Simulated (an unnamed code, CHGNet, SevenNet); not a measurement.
## MgCl2 (R-3m, No. 166): volume per atom by level of theory

No measured value is used here.

```
level (code)           value (Å³/atom)
---------------------  ---------------
CHGNet 0.3.0                     25.23
CHGNet-r²SCAN                    23.26
SevenNet-0                       28.67
LDA (unnamed code)                     20.94
PBE (unnamed code)                     26.42
PBEsol (unnamed code)                  23.94
PBE-D3(BJ) (unnamed code)              22.26
PBE-D4 (unnamed code)                  22.58
r²SCAN (unnamed code)                  23.28
r²SCAN-D4 (unnamed code)               22.43
r²SCAN+rVV10 (unnamed code)            22.14
HSE06 (unnamed code)                   25.74
```

CHGNet 0.3.0, CHGNet-r²SCAN, SevenNet-0, LDA, PBE, PBEsol, PBE-D3(BJ), PBE-D4, r²SCAN, r²SCAN-D4, r²SCAN+rVV10, HSE06: the relaxation could not lower the start's symmetry, so the cell can be a saddle point above a distorted one. SevenNet-0: the structure is the same layered one, but with the layers farther apart than at any first-principles level here. SevenNet-0: the cell moved over 20 % in volume from its start. K meshes differ between the levels. The unnamed code's density-functional and Hartree–Fock values are scalar-relativistic unless marked +SOC, with PAW data made under PBE.

Machine-learned potentials (CHGNet 0.3.0, CHGNet-r²SCAN, SevenNet-0) are trained on DFT data: a solid inside that data is no test of them.

The unnamed code is a first-principles code.
